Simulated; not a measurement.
## bcc V (1 1 0) on silicon (0 0 1) (film strained to the substrate, started from cuts of the bulks and a machine-learned relaxation; slabs Si48 and V45)

A periodic stack without vacuum, bcc V (1 1 0) on silicon (0 0 1) (film strained to the substrate, started from cuts of the bulks and a machine-learned relaxation): substrate slab Si48, film V45, surface cells [[2, 0], [2, 2]] and [[-4, -1], [-3, -3]], film strained by -0.7 and +5.4 %, outermost planes Si/Si and V/V as cut, which need not be the usual terminations.

The start was prepared with a machine-learned potential, and the result is one local minimum, with the in-plane cell held and forces under 0.04 eV/Å; the film can end far from its bulk form.

Level of theory: PBE (plane waves to 420 eV, PAW). Scalar-relativistic, without spin–orbit coupling; the runs are not spin-polarised; PBE gaps are too small against experiment. Its k-point mesh 4×4×1, Fermi–Dirac width 0.05 eV.

| Item | Value |
|---|---|
| interface area | 59.8 Å² |
| period | 26.30 Å |
| heights between the nearest atoms of the two slabs at the two interfaces | 1.69 and 1.69 Å |
| Si–V contacts across the interfaces within 1.22 times the sum of covalent radii | 38, mean 2.65 Å |
| hole barrier (PBE) | 0.17 eV |
| electron barrier (PBE) | 0.44 eV |

```xyz
93
Lattice="7.7356 0.0001 0.0493 0.0002 7.7356 -0.0522 0.1662 2.7317 26.2807" Properties=species:S:1:pos:R:3 pbc="T T T"
Si     0.0271     7.5492     1.4066
Si     3.9987     7.9033     2.3570
Si     0.1144     3.8863     1.5318
Si     3.8616     3.9636     2.3582
Si     2.4665     7.1814     0.8459
Si     5.6194     8.6374     0.8888
Si     2.3227     4.6541     0.7797
Si     5.5837     3.3387     0.9778
Si     5.9379     1.9785     4.6538
Si     1.7319     1.9757     4.7530
Si     6.0976     5.8424     4.7666
Si     1.9923     5.8638     4.6379
Si     0.0436     1.8840     2.9678
Si     3.7671     2.0639     3.7019
Si     0.1441     5.7887     3.0846
Si     4.1193     5.9160     3.5899
Si     0.0770     7.8011     7.4105
Si     3.9331     7.8125     7.4065
Si     0.0362     3.9425     7.4439
Si     3.9159     3.9213     7.4081
Si     1.9620     7.7798     6.0390
Si     5.9282     7.8197     6.0605
Si     1.9279     3.9470     6.0584
Si     5.9170     3.8913     6.0764
Si     5.9139     1.9999    10.2061
Si     1.9234     2.0555    10.1906
Si     5.8795     5.9031    10.1759
Si     1.9132     5.8625    10.1533
Si     0.0703     2.0057     8.7715
Si     3.9244     2.0247     8.8588
Si     0.0283     5.8823     8.7542
Si     3.9084     5.8700     8.8079
Si    -0.0373     7.8933    13.0832
Si     3.7231     7.7722    12.6218
Si     0.0597     4.0634    13.2515
Si     4.0737     3.8847    12.5633
Si     1.7426     7.8387    11.4478
Si     5.8508     7.8203    11.5763
Si     1.9010     3.9691    11.6118
Si     6.1081     3.9700    11.5122
Si     5.5152     1.3016    15.4846
Si     2.2525     2.6208    15.2893
Si     5.3726     6.5063    15.3706
Si     2.2265     5.0574    15.3251
Si    -0.0121     2.0623    14.6852
Si     3.9717     1.9873    13.9095
Si     0.0747     6.1321    14.7582
Si     3.8465     5.7842    13.8531
V      6.6708     7.3210    17.1801
V      3.8975     8.1497    17.1902
V      6.6203     4.8248    17.1695
V      3.9617     5.5791    17.2137
V      6.7300     2.2492    17.3050
V      1.3231     6.4818    17.1493
V      4.0764     2.9907    17.1757
V      1.5053     3.8473    17.3419
V      1.3597     9.0236    17.1004
V      5.2937     9.0501    19.2028
V      2.7454     2.1804    19.2301
V      5.2956     6.4867    19.1790
V      2.7160     7.3723    19.1705
V      5.3089     3.8983    19.1861
V      0.1306     8.1920    19.1728
V      2.7479     4.7628    19.2211
V      0.1153     5.6083    19.1527
V      0.1481     3.0411    19.2784
V      4.0127     3.0640    21.3132
V      1.4439     3.9203    21.2832
V      4.0014     8.2188    21.2472
V      1.4540     9.0726    21.2382
V      3.9909     5.6383    21.2358
V      6.5909     2.1906    21.3228
V      1.4122     6.5117    21.2251
V      6.5486     7.3640    21.2547
V      6.5573     4.7790    21.2669
V      2.6940     4.8000    23.3588
V      0.1179     5.6575    23.2188
V      2.7086     9.9466    23.3156
V      0.1540     3.0893    23.3424
V      2.7090     7.3843    23.2909
V      5.2548     3.9351    23.3256
V      0.1361     8.2411    23.2708
V      5.2855     9.0605    23.3218
V      5.2561     6.5185    23.3135
V      1.2709     6.4428    25.2404
V      6.6412     7.4078    25.3945
V      1.3849     3.8686    25.3777
V      6.4947     4.8486    25.2035
V      1.3324     9.1099    25.3155
V      3.9254     5.7070    25.3718
V      6.6826     9.9464    25.3438
V      4.0426     3.1148    25.3384
V      4.1070     8.2806    25.3059
```
